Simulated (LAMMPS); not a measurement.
Melts of Cu (fcc) with 10 % of Cu sites Ni cooled to 300 K at several rates.

Computed with classical MD, pair style eam, the elements' _smf7.eam files (smf7) (LAMMPS).

```json
[
 {"cooling rate (K/s)": "1e+12", "state": "crystallised", "density": "8.66 g/cm³ (one sample)", "coordination number of Cu by Ni": "1.17 (counted to 3.10 Å)", "rough cost": "40 core-minutes"},
 {"cooling rate (K/s)": "1e+13", "state": "partly crystallised", "density": "8.51 g/cm³ (one sample)", "coordination number of Cu by Ni": "1.20 (counted to 3.26 Å)", "rough cost": "7 core-minutes"},
 {"cooling rate (K/s)": "1e+14", "state": "glass", "density": "8.48 g/cm³ (one sample)", "coordination number of Cu by Ni": "1.24 (counted to 3.30 Å)", "rough cost": "2.7 core-minutes"}
]
```

Costs are rough and include melting and analysis.

Caution (rows 1e+12; 1e+13): the cell keeps the atom count and shape of the starting crystal, which eases freezing.
